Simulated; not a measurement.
Step 2 of the relaxation of Ta vacancy + Ta vacancy in bcc Ta, charge 0: positions (Å) and forces (eV/Å). Computed with PBE, PAW (plane waves to 420 eV). 4×4×4 shifted k-points, no spin polarisation. The relaxation began from host sites. No random moves were made, so the site's symmetry is held.

```
52
Lattice="9.9571 0.0000 0.0000 0.0000 9.9571 0.0000 0.0000 0.0000 9.9571" Properties=species:S:1:pos:R:3:forces:R:3 pbc="T T T"
Ta     0.0721     0.0721     3.3442    0.1133    0.1133   -0.2630
Ta     1.6571     1.6571     5.0925    0.2476    0.2476   -0.4323
Ta     0.0024     0.0024     6.5241   -0.2476   -0.2476    0.4323
Ta     1.5874     1.5874     8.2724   -0.1133   -0.1133    0.2630
Ta     0.0721     3.3442     0.0721    0.1133   -0.2630    0.1133
Ta     1.6571     5.0925     1.6571    0.2476   -0.4323    0.2476
Ta     0.0632     3.2169     3.2169    0.2569    0.0631    0.0631
Ta     1.6432     4.9391     4.9391   -0.0414    0.2119    0.2119
Ta    -0.0037     3.2914     6.6898   -0.2258    0.2903   -0.2701
Ta     1.6632     4.9268     8.3252    0.2258    0.2701   -0.2903
Ta     0.0024     6.5241     0.0024   -0.2476    0.4323   -0.2476
Ta     1.5874     8.2724     1.5874   -0.1133    0.2630   -0.1133
Ta    -0.0037     6.6898     3.2914   -0.2258   -0.2701    0.2903
Ta     1.6632     8.3252     4.9268    0.2258   -0.2903    0.2701
Ta     0.0163     6.6775     6.6775    0.0414   -0.2119   -0.2119
Ta     1.5963     8.3997     8.3997   -0.2569   -0.0631   -0.0631
Ta     3.3442     0.0721     0.0721   -0.2630    0.1133    0.1133
Ta     5.0925     1.6571     1.6571   -0.4323    0.2476    0.2476
Ta     3.2169     0.0632     3.2169    0.0631    0.2569    0.0631
Ta     4.9391     1.6432     4.9391    0.2119   -0.0414    0.2119
Ta     3.2914    -0.0037     6.6898    0.2903   -0.2258   -0.2701
Ta     4.9268     1.6632     8.3252    0.2701    0.2258   -0.2903
Ta     3.2169     3.2169     0.0632    0.0631    0.0631    0.2569
Ta     4.9391     4.9391     1.6432    0.2119    0.2119   -0.0414
Ta     3.2065     3.2065     3.2065   -0.0012   -0.0012   -0.0012
Ta     4.9409     4.9409     4.9409    0.1283    0.1283    0.1283
Ta     3.3129     3.3129     6.6576    0.1797    0.1797    0.0402
Ta     4.9624     4.9624     8.3489    0.0945    0.0945   -0.1976
Ta     3.2914     6.6898    -0.0037    0.2903   -0.2701   -0.2258
Ta     4.9268     8.3252     1.6632    0.2701   -0.2903    0.2258
Ta     3.3129     6.6576     3.3129    0.1797    0.0402    0.1797
Ta     4.9624     8.3489     4.9624    0.0945   -0.1976    0.0945
Ta     3.2678     6.6542     6.6542    0.1976   -0.0945   -0.0945
Ta     4.9590     8.3037     8.3037   -0.0402   -0.1797   -0.1797
Ta     6.5241     0.0024     0.0024    0.4323   -0.2476   -0.2476
Ta     8.2724     1.5874     1.5874    0.2630   -0.1133   -0.1133
Ta     6.6898    -0.0037     3.2914   -0.2701   -0.2258    0.2903
Ta     8.3252     1.6632     4.9268   -0.2903    0.2258    0.2701
Ta     6.6775     0.0163     6.6775   -0.2119    0.0414   -0.2119
Ta     8.3997     1.5963     8.3997   -0.0631   -0.2569   -0.0631
Ta     6.6898     3.2914    -0.0037   -0.2701    0.2903   -0.2258
Ta     8.3252     4.9268     1.6632   -0.2903    0.2701    0.2258
Ta     6.6576     3.3129     3.3129    0.0402    0.1797    0.1797
Ta     8.3489     4.9624     4.9624   -0.1976    0.0945    0.0945
Ta     6.6542     3.2678     6.6542   -0.0945    0.1976   -0.0945
Ta     8.3037     4.9590     8.3037   -0.1797   -0.0402   -0.1797
Ta     6.6775     6.6775     0.0163   -0.2119   -0.2119    0.0414
Ta     8.3997     8.3997     1.5963   -0.0631   -0.0631   -0.2569
Ta     6.6542     6.6542     3.2678   -0.0945   -0.0945    0.1976
Ta     8.3037     8.3037     4.9590   -0.1797   -0.1797   -0.0402
Ta     6.6757     6.6757     6.6757   -0.1283   -0.1283   -0.1283
Ta     8.4101     8.4101     8.4101    0.0012    0.0012    0.0012
```

The cell's energy here lies 0.32 eV above the relaxed end, reached after 7 steps.
